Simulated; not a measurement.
```yaml
crystal:
  lattice:
    - [0.00000, 2.81672, 2.81672]
    - [2.81672, 0.00000, 2.81672]
    - [2.81672, 2.81672, 0.00000]
  atoms:
    - { symbol: Zn, position: [0.00000, 0.00000, 0.00000] }
    - { symbol: Se, position: [0.75000, 0.75000, 0.75000] }
```

Levels: band masses from PBEsol with spin-orbit coupling, rigid bands; dielectric response from LDA.

Q: How strongly do carriers couple to polar optical modes here, and what mobility does that allow at 300 K?

A: electrons: mass 0.100 mₑ, α = 0.23, about 1920 cm²/(V·s) by the iterated Boltzmann equation for weak coupling; holes: mass 0.66 mₑ, α = 0.58, about 113 cm²/(V·s) by the iterated Boltzmann equation for weak coupling (ε∞ 7.5, static ε 10.1, LO 31 meV).

Model: isotropic Fröhlich coupling of one parabolic band to one effective longitudinal optical (LO) phonon, from the dielectric constants and phonon modes at the zone centre, chosen so that α equals the sum over the polar modes. Acoustic, nonpolar, intervalley and impurity scattering are left out, and they lower the mobility further; with several valleys or bands the averaged mass is a rough stand-in. Semilocal functionals tend to overestimate ε∞, which makes α low and the mobility high.
